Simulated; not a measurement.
Data:

```xyz
1
Lattice="-2.4590 2.4590 2.4416 2.4590 -2.4590 2.4416 2.4243 2.4243 -2.4416" Properties=species:S:1:pos:R:3 pbc="T T T"
Ba     0.0000     0.0000     0.0000
```

No spin polarisation.

The values are results of PBEsol (PAW; 420 eV plane waves; without spin-orbit coupling), not measurements. k-mesh 19×19×19 (Γ-centred); smearing 0.1 eV (Fermi–Dirac).

Q: What stress (xx, yy, zz, yz, xz, xy; compression positive) does the calculation give?

A: (0.0, 0.0, 0.0, 0.0, 0.0, 0.2) GPa.

Q: What is the computed band gap?

A: Zero.

Q: What is the computed space group?

A: Fmmm (No. 69).

The cells carry an imposed strain or load. No phonon test of stability was made. The cell was made from Ba in the bcc (W type) structure (space group Im-3m, No. 229) by this change: tensor shear ε_xy = −0.71 %.
